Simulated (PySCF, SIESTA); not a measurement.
A PySCF input for a self-consistent single point of As (P-1, 2 atoms in the cell) (DFT PBESOL, Gaussian basis gth-dzvp-molopt-sr, GTH pseudopotentials gth-pbe, FFT density fitting with multigrid):

```python
import numpy as np
from pyscf.pbc import gto, scf, dft

cell = gto.M(
    a=np.array([[1.87741, 1.083923, 3.704337],
              [-1.87741, 1.083923, 3.704337],
              [0, -2.167846, 3.704337]]),
    atom='''
As       0.215781       0.225457       0.227062
As       0.784219       0.774543       0.772938
''',
    fractional=True,
    unit='Angstrom',
    basis='gth-dzvp-molopt-sr',
    pseudo='gth-pbe',
    ke_cutoff=50,
    precision=1e-06,
    max_memory=2000,
    verbose=4,
)

kpts = cell.make_kpts([7, 7, 7])
kdft = dft.KRKS(cell, kpts).multigrid_numint()
kdft.xc = 'PBESOL'
kdft.conv_tol = 1e-07
kdft.max_cycle = 60
kdft.diis_start_cycle = 3
kdft.damp = 0.5
kdft = scf.addons.smearing_(kdft, sigma=0.00367493, method='fermi')
kdft.kernel()

res = dict(e_tot=kdft.e_tot, converged=kdft.converged, nao=cell.nao, mesh=cell.mesh, nelectron=cell.nelectron)
res.update(e_free=kdft.e_free, e_zero=kdft.e_zero)
np.savez('results.npz', **res)
eps, occ = np.array(kdft.mo_energy), np.array(kdft.mo_occ)
nk = len(kdft.kpts)
res.update(mo_energy=eps, mo_occ=occ)
print('electrons per cell = %.6f' % (occ.sum() / nk))
full = 1.0
print('highest filled level = %.6f Ha, lowest empty level = %.6f Ha' % (eps[occ > full].max(), eps[occ <= full].min()))
np.savez('results.npz', **res)
```

Give the SIESTA input for the same structure, mesh, smearing and functional.

One input that does it (others would too):

```
# files in the folder: As.psml (PseudoDojo PBEsol standard)
SystemName  As
SystemLabel as

NumberOfAtoms                2
NumberOfSpecies              1
%block ChemicalSpeciesLabel
  1 33 As
%endblock ChemicalSpeciesLabel
LatticeConstant              4.292047 Ang
%block LatticeVectors
     0.437415993    0.252542202    0.863069999
    -0.437415993    0.252542202    0.863069999
     0.000000000   -0.505084404    0.863069999
%endblock LatticeVectors
AtomicCoordinatesFormat      Bohr
%block AtomicCoordinatesAndAtomicSpecies
    -0.034328423   -0.026394621    4.678221900  1
     0.034328423    0.026394621   16.322325310  1
%endblock AtomicCoordinatesAndAtomicSpecies

XC.functional                GGA
XC.authors                   PBEsol
PAO.BasisSize                DZP
PAO.EnergyShift              0.01 Ry
MeshCutoff                   300 Ry
%block kgrid.MonkhorstPack
    7   0   0  0.0
    0   7   0  0.0
    0   0   7  0.0
%endblock kgrid.MonkhorstPack
OccupationFunction           FD
ElectronicTemperature        1160.45 K

MaxSCFIterations             150
SCF.Mixer.Method             Pulay
SCF.Mixer.Weight             0.1
SCF.Mixer.History            8
SCF.DM.Tolerance             1.0E-04
Diag.ParallelOverK           true
WriteForces                  true
```

Basis settings and potentials, where a program has them, do not carry over. This input uses DFT, GGA PBEsol, numerical atomic orbitals DZP, PseudoDojo PBEsol standard norm-conserving potentials (rewritten from UPF to PSML).

The starting cell comes from a database of computed structures (which also holds hypothetical and non-ambient phases and stackings), without a prior relaxation at this level. Its atoms were displaced at random from the sites of space group no. 166.
